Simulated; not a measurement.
# ScAl$_{2}$ in the cubic Laves (MgCu2 type) structure (space group Fd-3m, No. 227; a cell from a computed database, its experimental status unchecked)

```
ScAl2
1.0
    0.00000     3.77852     3.77852
    3.77852     0.00000     3.77852
    3.77852     3.77852     0.00000
Sc Al
2 4
Cartesian
  0.00000   0.00000   0.00000
  1.88926   1.88926   1.88926
  4.72315   4.72315   4.72315
  4.72315   2.83389   2.83389
  2.83389   2.83389   4.72315
  2.83389   4.72315   2.83389
```

Computed with plane-wave PAW DFT at the r2SCAN level (unnamed code 500 eV), no spin-orbit coupling. Γ-centred 11×11×11 mesh, Fermi–Dirac width 0.05 eV.

- Volume per atom = 17.98 Å³
- Density = 3.04 g/cm³
- Band gap = zero
- Total energy = -1074.341 eV/atom (σ→0; compares only within this code and set-up)

Stability against distortions was not tested. The final runs are not spin-polarised.
